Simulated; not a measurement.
Take MgTe in the zinc blende structure (space group F-43m, No. 216; a = 6.438 Å) as the base. Axes: x, y, z lie along the cube axes.

Calculations: PBEsol (plane waves to 420 eV, PAW, no spin-orbit coupling), earlier PAW set.

Perturbation: tensor shear ε_xy = +2.02 % (engineering shear γ = 0.0404), atoms relaxed at fixed cell.

Question: Predict the stress tensor and what it implies for the stiffness.

Answer: Stress of the strained cell less that of the base (GPa, compression positive):
```
   0.00   -0.67    0.00
  -0.67    0.00    0.00
   0.00    0.00   -0.03
```

Then −Δσ/γ with γ = 2ε = 0.0404 gives secant stiffness values (nonlinear terms included at this strain): C66 ≈ 16 GPa.

No phonon test of stability was made.

The program is an electronic-structure code.
